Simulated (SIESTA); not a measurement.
A user runs SIESTA on ZnS (P6_3mc, 16 atoms in the cell) and asks whether the run is sound. The aim is a self-consistent single point with DFT, LDA PW92, numerical atomic orbitals TZP, PseudoDojo LDA standard norm-conserving potentials (rewritten from UPF to PSML).

Cell that was meant: a = 3.8450 Å, b = 3.8449 Å, c = 25.1299 Å, α = 90.00°, β = 90.00°, γ = 120.00°.

Part of the input:

```
PAO.BasisSize                TZP
PAO.EnergyShift              0.005 Ry
MeshCutoff                   400 Ry
OccupationFunction           FD
ElectronicTemperature        10 K

MaxSCFIterations             150
```

Log, with long lists cut:

```
reinit: Reading from file input.fdf

reinit: System Name: ZnS
reinit: System Label: zns

   [... lines left out ...]
Gamma-point calculation with interaction between periodic images
Gamma-point calculation with interaction between periodic images
Some features might not work optimally:
Some features might not work optimally:
e.g. DM initialization from atomic data
e.g. DM initialization from atomic data
new_DM -- step:     1
Initializing Density Matrix...

Attempting to read DM from file... Failed...
DM filled with atomic data:

InitMesh: MESH = 48 x 48 x 320 = 737280
InitMesh: Mesh cutoff (required, used) =   400.000   448.146 Ry

stepf: Fermi-Dirac step function
        iscf     Eharris(eV)        E_KS(eV)     FreeEng(eV)     dDmax    Ef(eV) dHmax(eV)
   scf:    1   -47628.885903   -47781.074521   -47781.074521  1.246103 -1.741731 22.365187
   scf:    2   -47839.211904   -47811.872859   -47811.872859  0.301711 -1.605317 15.790731
   scf:    3   -47855.235982   -47839.092436   -47839.092436  0.595215 -2.777455  3.055624
   scf:    4   -47840.294008   -47839.837868   -47839.837868  0.094895 -2.406330  0.826383
   scf:    5   -47839.902849   -47839.872165   -47839.872165  0.028992 -2.563991  0.515722
   [... lines left out ...]
   scf:    8   -47839.893496   -47839.892527   -47839.892527  0.003894 -2.758071  0.042441
   scf:    9   -47839.892825   -47839.892703   -47839.892703  0.001757 -2.748729  0.010356
   scf:   10   -47839.892656   -47839.892703   -47839.892703  0.001164 -2.741736  0.018837
   scf:   11   -47839.892744   -47839.892728   -47839.892728  0.000542 -2.745397  0.005638
   scf:   12   -47839.892731   -47839.892730   -47839.892730  0.000175 -2.746435  0.001820
   scf:   13   -47839.892730   -47839.892730   -47839.892730  0.000080 -2.746878  0.000085
SCF Convergence by DM+H criterion
max |DM_out - DM_in|         :     0.0000798178
max |H_out - H_in|      (eV) :     0.0000851357
SCF cycle converged after 13 iterations

Using DM_out to compute the final energy and forces

siesta: E_KS(eV) =           -47839.8927

siesta: E_KS - E_eggbox =    -47839.8927

siesta: Atomic forces (eV/Ang):
     1    0.000017   -0.000012    1.683712
     2   -0.000017    0.000012    1.683712
     3    0.000005   -0.000001    1.723729
     4   -0.000005    0.000001    1.723729
     5    0.000008   -0.000003    1.721504
     6   -0.000008    0.000003    1.721504
     7   -0.000011    0.000009    1.711331
     8    0.000011   -0.000008    1.711332
     9    0.000009   -0.000002   -1.723552
    10   -0.000009    0.000002   -1.723552
   [... lines left out ...]
siesta: FreeEng =    -47839.892730
siesta: Cell volume =        321.738531 Ang**3
siesta:         212.49954425        266.65235062  kBar
   [... lines left out ...]
     6     0.563233   19.436767  Zn
     7     0.533158   19.466842  Zn
     8     0.533158   19.466842  Zn
     9    -0.564693    6.564693  S
    10    -0.564693    6.564693  S
    11    -0.557189    6.557189  S
    12    -0.557189    6.557189  S
    13    -0.568562    6.568562  S
    14    -0.568562    6.568562  S
    15    -0.497766    6.497766  S
    16    -0.497766    6.497766  S
 Total    -0.000000
```

Question: Is this run sound? If not, what is wrong?

Answer: The run is not sound. The fault is a single k-point for a small cell. The zone centre alone samples the bands of a small cell poorly; it suits large supercells. To fix it, use a k-point mesh or a larger supercell. The run converged in 13 iterations without an error; against the sound input the free energy rises by 2.93 eV/atom, the pressure goes from -4.46 to 21.25 GPa and the largest force goes from 0.032 to 1.733 eV/Å.

An input that runs soundly differs in these lines (not the only fix; some lines may just follow from the change or write a value another way):
```diff
+%block kgrid.MonkhorstPack
+    5   0   0  0.0
+    0   5   0  0.0
+    0   0   1  0.0
+%endblock kgrid.MonkhorstPack
```

With that input, the run converged in 14 iterations: free energy E − TS -47886.7206 eV; top of the valence band (on the code's own zero) -4.22 eV; gap on the k-point mesh 2.06 eV; pressure -4.46 GPa; largest force (vector length) 0.032 eV/Å (DFT, LDA PW92, numerical atomic orbitals TZP, PseudoDojo LDA standard norm-conserving potentials (rewritten from UPF to PSML)).

On the sound input: the starting cell comes from a database of computed structures (which also holds hypothetical and non-ambient phases and stackings), without a prior relaxation at this level. Its lattice was rescaled by a random factor within 2.5 % of one. Values carry the incompleteness of an atom-centred basis. With a pressure of about -4 GPa the cell is away from its equilibrium volume at this level.
